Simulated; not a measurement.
Starting structure for a constructed model of the (0001) surface of hcp Co, ferromagnetic, a pseudomorphic layer of Mo in the other hollow (bottom of the slab: a bare face, its two planes held).

```yaml
crystal:
  lattice:
    - [2.49292, 0.00000, 0.00000]
    - [-1.24646, 2.15893, 0.00000]
    - [0.00000, 0.00000, 29.00000]
  atoms:
    - { symbol: Co, position: [0.66667, 0.33333, 0.28238] }
    - { symbol: Co, position: [0.33333, 0.66667, 0.35190] }
    - { symbol: Co, position: [0.66667, 0.33333, 0.42143] }
    - { symbol: Co, position: [0.33333, 0.66667, 0.49096] }
    - { symbol: Co, position: [0.66667, 0.33333, 0.56049] }
    - { symbol: Co, position: [0.33333, 0.66667, 0.63002] }
    - { symbol: Mo, position: [0.00000, 0.00000, 0.71762] }
```

Computed with PBE (plane waves to 420 eV, PAW).

Slab: 7 atoms, 12.6 Å thick at the start with caps and adatoms (thin: gaps and levels are the slab's own); k 17x17x1, smearing 0.1 eV, dipole-corrected; 2 atoms held, the rest relaxed; symmetry of the start imposed; spin-polarised, no spin-orbit, no U. Held atoms (counted from 1): 1, 2.

Task: Which atoms move most when this structure relaxes, how far, and what energy is gained?

Result: the energy falls by 0.15 eV. In PBE it is, or lies within 0.01 eV a 1x1 cell of, the lowest of the 2 structures of its composition computed so far; subsurface sites and larger cells were not tried. Moves over a fifth of the largest (Å, atoms counted from 1):

```json
[
 {"atom": "Mo7", "Δx": "0.00", "Δy": "0.00", "Δz": "-0.29"}
]
```

Path of the relaxation:

```tsv
step	E − E_final (eV)	largest force component (eV/Å)
1	0.151	0.876
2	0.008	0.182
3	0.000	0.043
4	0.000	0.008
```
